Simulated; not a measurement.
# One base run on KCl (Fm-3m, 2 atoms in the cell) and variants with one or two settings moved

```cif
data_Cl4K4
_chemical_formula_sum 'K4 Cl4'
_space_group_name_H-M_alt 'Fm-3m'
_space_group_IT_number 225
_space_group_name_Hall '-F 4 2 3'
_cell_length_a 6.28374
_cell_length_b 6.28374
_cell_length_c 6.28374
_cell_angle_alpha 90.000
_cell_angle_beta 90.000
_cell_angle_gamma 90.000
loop_
_atom_site_label
_atom_site_type_symbol
_atom_site_symmetry_multiplicity
_atom_site_Wyckoff_symbol
_atom_site_fract_x
_atom_site_fract_y
_atom_site_fract_z
_atom_site_occupancy
K1 K 4 a 0.00000 0.00000 0.00000 1
Cl1 Cl 4 b 0.50000 0.50000 0.50000 1
```
(The calculation used a cell of 2 atoms; values per cell refer to that cell.)

Base run A: HSE06, default PAW files made with PBE, self-consistent single point.

Its settings: basis.ecutwfc = 30.9 Ry; kpoints.mp_grid.grid = 8 8 8; hamiltonian.xc = hse06; hamiltonian.pseudopotentials = {kind: paw} (the program's default PAW files); scf.occupations.method = fixed.

The starting cell comes from a database of computed structures (which also holds hypothetical and non-ambient phases and stackings), without a prior relaxation at this level. The program's pressure includes its estimate of the finite-basis (Pulay) stress.

ΔF is the free energy per atom less that of run A. A dash stands where there is no value to compare (another energy zero or no entropy term, no result, no spin, no clean gap, or a mesh too coarse for one). Total energies depend on the potentials, the functional and any Hubbard or dispersion term, so they are compared only between runs that share all of them.

The shifted mesh of run F keeps only 12 of the crystal's 48 symmetry operations. Runs A and I are the same calculation.

Run A gave: pressure (GPa) 0.54; gap on the mesh (eV) 6.516; k-points 29.

Runs:
- B: hamiltonian.xc: hse06 → pbesol [PBEsol]
- C: hamiltonian.xc: hse06 → pbe0 [PBE0]
- D: kpoints.mp_grid.grid: 8 8 8 → 6 6 6
- E: kpoints.mp_grid.grid: 8 8 8 → 7 7 7
- F: kpoints.mp_grid.grid: 8 8 8 → 6 6 6; kpoints.mp_grid.shift: default → 0.5 0.5 0.5
- G: scf.convergence.dr2_threshold: default (1e-07 eV) → 1e-05 eV
- H: scf.mixing.preconditioner: default (the program chose none) → kerker; scf.mixing.q_tf: default → 0.2
- I: scf.mixing.algorithm: default (the program chose MSR1) → msr1
- J: scf.exx.singularity: default → regularized

### Question
What does run B change against A?

### Answer
The pressure goes from 0.54 to -0.34 GPa and the gap on the mesh goes from 6.516 to 5.040 eV.

### Question
What does run F change against A?

### Answer
The free energy is nearly the same (within 1 meV/atom), the pressure stays at 0.54 GPa and the gap on the mesh goes from 6.516 to 6.715 eV. The gap itself has not changed: both band edges lie at Γ, which the shifted mesh misses.

```csv
run,ΔF (meV/atom),pressure (GPa),gap on the mesh (eV),k-points
A,0.00,0.54,6.516,29
B,–,-0.34,5.040,29
C,–,0.50,7.254,29
D,0.00,0.54,6.516,16
E,0.00,0.54,6.516,20
F,0.00,0.54,6.715,28
G,0.00,0.54,6.516,29
H,0.00,0.54,6.516,29
I,0.00,0.54,6.516,29
J,–,0.54,6.516,29
```

Left out of this page: 1 run of the series stopped by limits of time or memory.

Keys are those of the program.
